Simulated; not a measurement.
MgSe: response to strain

Base system: MgSe in the rock salt structure (space group Fm-3m, No. 225; a = 5.473 Å). Axes: x, y, z lie along the cube axes.

Strains are applied to the cell and any free atomic positions relax; under biaxial strain the out-of-plane vector relaxes too.

Level of theory: r2SCAN (PAW, scalar-relativistic without spin-orbit coupling), earlier PAW set.

```json
[
 {"change": "base", "smallest direct gap": "3.44 eV", "electron mass": "0.48 mₑ along k, 0.25 mₑ across (at X)", "gap character": "indirect, Γ → X"},
 {"change": "biaxial strain +0.69 %, plane normal [110], relaxed out of plane", "smallest direct gap": "[?]", "electron mass": "[?]", "gap character": "indirect, Γ → T"},
 {"change": "isotropic strain +2.22 %", "smallest direct gap": "[?]", "electron mass": "0.47 mₑ along k, 0.25 mₑ across (at X)", "gap character": "indirect, Γ → X"},
 {"change": "uniaxial strain ε_yy = +5.98 %", "smallest direct gap": "2.89 eV", "electron mass": "[?]", "gap character": "indirect, Γ → X"}
]
```

### Question
What belongs in the blanks?

### Answer

- biaxial strain +0.69 %, plane normal [110], relaxed out of plane, smallest direct gap: 3.32 eV
- biaxial strain +0.69 %, plane normal [110], relaxed out of plane, electron mass: 0.48 mₑ along k, 0.25 mₑ across (at T)
- isotropic strain +2.22 %, smallest direct gap: 2.99 eV
- uniaxial strain ε_yy = +5.98 %, electron mass: 0.45 mₑ along k, 0.26 mₑ across (at X)

A biaxial case was relaxed in a doubled cell and then solved in the primitive one. Effective masses come from finite differences of ±0.01 Å⁻¹. Along k means along the line from Γ to the band edge. Stability against distortions was not tested. Labels are those of the standard path for the cell's own space group.
